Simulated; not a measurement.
**A computed series for AlN: point defects**

The parent structure is a 16-atom supercell of AlN in the wurtzite structure (space group P6_3mc, No. 186; a = 3.107 Å, c = 4.978 Å) at its relaxed geometry.

One neutral defect a cell, atoms relaxed at fixed cell.

Computed with r2SCAN (plane waves to 500 eV, PAW, scalar-relativistic without spin-orbit coupling).

| case | pressure | largest displacement of a host atom from its site in the perfect cell |
|---|---|---|
| perfect supercell | 0.0 GPa | – |
| Al interstitial (started 1.90 Å from the nearest host atom), symmetric start | 25.1 GPa | 0.21 Å |
| Al interstitial (started 1.98 Å from the nearest host atom) | 25.1 GPa | 0.21 Å |
| N on a Al site (antisite), symmetric start | 1.2 GPa | 0.17 Å |
| N interstitial (started 1.98 Å from the nearest host atom), symmetric start | 11.0 GPa | 0.11 Å |
| Al vacancy | 5.4 GPa | 0.30 Å |

Other magnetic orders, which the real material may have, were not ruled out. The cell is small, so the values are those of an ordered compound at a high defect concentration; dilute-limit values will differ. A case with no gap was solved on a k-mesh chosen for an insulator, which is coarse for it. Defects with a symmetric start kept the site's symmetry and may sit on a saddle; the others started slightly shaken. Starting moments died away, wholly or in part, for N on a Al site (antisite); another magnetic solution may exist.

The program is a quantum-chemistry and plane-wave code.
